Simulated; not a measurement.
# Worked sum: energy change on adding O to slab B from O2 (gas)

We look at the energy change on adding O to slab B from O2 (gas). Reaction: cell B + 1/2 O2 (gas) → cell A. The sign is products less reactants.

A: a slab of TiC (rock salt, Fm-3m) cut along (100), 13 atoms, oblique cell of 3.06 × 4.33 Å (9.4 Å²), symmetry P4mm, 12.7 Å thick under 16 Å of vacuum, in-plane vectors held at the crystal's; planes from bottom to top: TiC × 6 | O, its two faces unlike (dipole correction applied); added, foreign or displaced atoms, above the top plane: O bound to 1 Ti at 1.69 Å; against B it holds O more, on a cell with two atoms a plane. Spin state of A with PBE: run without spin.

B: a slab of TiC (rock salt, Fm-3m) cut along (100), 12 atoms, oblique cell of 3.06 × 4.33 Å (9.4 Å²), symmetry P4/nmm, 10.9 Å thick under 16 Å of vacuum, in-plane vectors held at the crystal's; planes from bottom to top: TiC × 6; all atoms within 0.5 Å of the crystal's sites, so no reconstruction; spin state with PBE: run without spin.

Setting: static, neutral cells (PAW) whose structures rest at the PBE level. The program runs with its default PAW set. Other levels take these structures. The lattices are those relaxed with PBE, so at other levels the solids can be strained. A dispersion term (D3(BJ), or D4 for r2SCAN) was computed beside these levels and is taken off wherever the name lacks it. Cell A has symmetry P4mm and got no random move, so less symmetric positions, which may lie lower, weren't tried.

Total energies of the cells in eV, at zero smearing width. They compare only within one column; the weights balance every element.

```csv
cell,atoms,weight,r2SCAN
A: TiC(100) slab with O,13,+1,-17111.31093
B: TiC(100) slab,12,−1,-16545.98920
O2 (gas),2,−1/2,-1131.96020
```

r2SCAN: (-17111.31093) − (-16545.98920) − 1/2 × (-1131.96020) = 0.658 eV.

What follows from the r2SCAN value: Per mole of the reaction as written, 0.658 eV × 96.485 = 63.5 kJ.
